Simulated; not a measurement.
## What Cr on a V site does to VO2

Take a 12-atom supercell of VO$_{2}$ in the rutile structure (space group P4_2/mnm, No. 136; a = 4.536 Å, c = 2.802 Å; ferromagnetic) at its relaxed geometry as the base.

The change: a neutral Cr on a V site, atoms relaxed at fixed cell, starting from a slightly rattled geometry.

Level of theory: PBEsol (PAW; 420 eV plane waves; no SOC). Γ-centred 8×8×8 mesh, Fermi–Dirac width 0.05 eV.

The pressure goes from zero to -0.8 GPa and the largest displacement of a host atom from its site in the perfect cell comes out as 0.05 Å. The mean distance from the defect site to its nearest host atoms goes up by 0.01 Å (1.91 Å → 1.92 Å).

Cost of the whole job for the changed cell (relaxation, final SCF and bands): about 50 core-minutes (a rough figure).

In so small a cell the defect repeats every few ångströms: this is an ordered compound, not a dilute defect. No Hubbard U is applied and both cells were started with all metal moments parallel, so an antiferromagnetic order may lie lower. Real rutile VO$_{2}$, the high-temperature phase, is a paramagnetic metal, so the ferromagnetic order belongs to the calculation. The defect cell is spin-polarised and ends with 4.9 μB.
